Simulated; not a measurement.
# What x(Ca) = 0.5, 10 atoms, Amm2 does to BaTiO3

Start from BaTiO₃ (space group P4mm, No. 99; a = 3.985 Å, c = 4.201 Å).

The other end (x = 1) is BaCaO$_{3}$ (space group P4mm, No. 99; ferromagnetic; a hypothetical phase, not in the database extracts checked): 18.42 Å³/atom, gap zero; this end may not be an ambient phase.

It is then changed as follows: a fraction x = 0.5 of the Ti sites is given to Ca, ordered in a cell of 10 atoms (starting symmetry Amm2) and fully relaxed.

Calculations: PBE (PAW; 420 eV plane waves; no spin-orbit coupling). k-mesh 8×8×11 (Γ-centred); smearing 0.05 eV (Fermi–Dirac), for the changed cell.

- Volume per atom: 15.24 Å³ (base 13.35 Å³)
- Density: 5.00 g/cm³ (base 5.80 g/cm³)
- Band gap: zero (base 1.84 eV)
- Magnetic state: ferromagnetic (base not spin-polarised)
- Largest site moment: 0.42 μB (base 0.00 μB)
- Mixing energy: -0.04 eV/atom (to 0.01 eV only: unlike meshes or grids) (against an end that may be hypothetical)
- Deviation of the volume from the linear (Vegard-type) interpolation: -4.0 %

Other magnetic orders, which the real material may have, were not ruled out. These are small ordered cells, not random alloys; other orderings at the same x differ. No phonon test of stability was made. No Hubbard U is applied, and correlation can decide whether such a compound is a metal. Spin-polarised in the final run: Ba2CaTiO6 and BaCaO3; the other runs are not.
